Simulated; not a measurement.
## TiSi2 (model structure, started from the Al2Cu type, P4/mmm, No. 123, 6 atoms in the cell): properties by level of theory

```tsv
level (code)	equilibrium volume per atom (Å³/atom)	formation enthalpy (eV/atom)
PBE	17.34	-0.149
PBEsol	16.75	-0.224
PBE-D3(BJ)	16.53	-0.176
```

The program's density-functional and Hartree–Fock values are scalar-relativistic unless marked +SOC, with PAW data made under PBE.

Static lattice: no zero-point or thermal effects.

A model structure was made by putting elements into a prototype or built by hand; it is no filed structure, need not be a known phase, and can be a saddle point held by its symmetry.

The program is a code for electronic structure.
